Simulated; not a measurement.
Starting structure for N on the 1x1 (100) surface of rock-salt MgO (cut with top plane Mg + O), one in a 2x2 cell, started at the site 'top O'.

Host crystal: rock-salt MgO, with a band gap (PBE, scalar-relativistic without spin-orbit coupling).

```
CELL_PARAMETERS angstrom
      6.01553     0.00000     0.00000
      0.00000     6.01553     0.00000
      0.00000     0.00000    25.50000
ATOMIC_POSITIONS crystal
  Mg 0.25000 0.25000 0.37584
  Mg 0.25000 0.75000 0.37584
  Mg 0.75000 0.25000 0.37584
  Mg 0.75000 0.75000 0.37584
  O  0.00000 0.00000 0.37390
  O  0.00000 0.50000 0.37390
  O  0.50000 0.00000 0.37390
  O  0.50000 0.50000 0.37390
  Mg 0.00000 0.00000 0.45809
  Mg 0.00000 0.50000 0.45809
  Mg 0.50000 0.00000 0.45809
  Mg 0.50000 0.50000 0.45809
  O  0.25000 0.25000 0.45846
  O  0.25000 0.75000 0.45846
  O  0.75000 0.25000 0.45846
  O  0.75000 0.75000 0.45846
  Mg 0.25000 0.25000 0.54191
  Mg 0.25000 0.75000 0.54191
  Mg 0.75000 0.25000 0.54191
  Mg 0.75000 0.75000 0.54191
  O  0.00000 0.00000 0.54154
  O  0.00000 0.50000 0.54154
  O  0.50000 0.00000 0.54154
  O  0.50000 0.50000 0.54154
  Mg 0.00000 0.00000 0.62416
  Mg 0.00000 0.50000 0.62416
  Mg 0.50000 0.00000 0.62416
  Mg 0.50000 0.50000 0.62416
  O  0.25000 0.25000 0.62610
  O  0.25000 0.75000 0.62610
  O  0.75000 0.25000 0.62610
  O  0.75000 0.75000 0.62610
  N  0.25000 0.25000 0.68100
```

The numbers are results of PBE (plane waves to 420 eV, PAW), not measurements.

Model: 33-atom slab, 6.4 Å thick at the start under the adsorbate (thin: gaps and levels are the slab's own), 3x3x1 mesh, Fermi-Dirac 0.01 eV, dipole correction, 16 atoms held, the rest relaxed; symmetry of the start imposed; spin-polarised, no spin-orbit, no U, no dispersion correction. Held atoms (counted from 1): 1, 2, 3, 4, 5, 6, 7, 8, 9, 10, 11, 12, 13, 14, 15, 16.

Task: Which atoms move most when this structure relaxes, how far, and what energy is gained?

Result: the energy falls by 0.57 eV; the adsorbate paired with a surface O atom. The run ends with a moment of 1.0 μB a cell, a value that depends on the mesh. At the end it is bonded to O. In PBE it is, or lies within 0.03 eV of, the lowest of the starts that converged. Moves over a fifth of the largest (Å, atoms counted from 1):

```json
[
 {"atom": "O29", "Δx": "0.00", "Δy": "0.00", "Δz": "-0.22"},
 {"atom": "N33", "Δx": "0.00", "Δy": "0.00", "Δz": "-0.16"},
 {"atom": "Mg25", "Δx": "-0.03", "Δy": "-0.03", "Δz": "0.09"},
 {"atom": "Mg26", "Δx": "-0.03", "Δy": "0.03", "Δz": "0.09"},
 {"atom": "Mg27", "Δx": "0.03", "Δy": "-0.03", "Δz": "0.09"},
 {"atom": "Mg28", "Δx": "0.03", "Δy": "0.03", "Δz": "0.09"},
 {"atom": "Mg17", "Δx": "0.00", "Δy": "0.00", "Δz": "-0.09"}
]
```

Path of the relaxation:

| step | E − E_final (eV) |
|---|---|
| 1 | 0.568 |
| 2 | 0.102 |
| 3 | 0.010 |
| 4 | 0.002 |
| 5 | 0.000 |
| 6 | 0.000 |
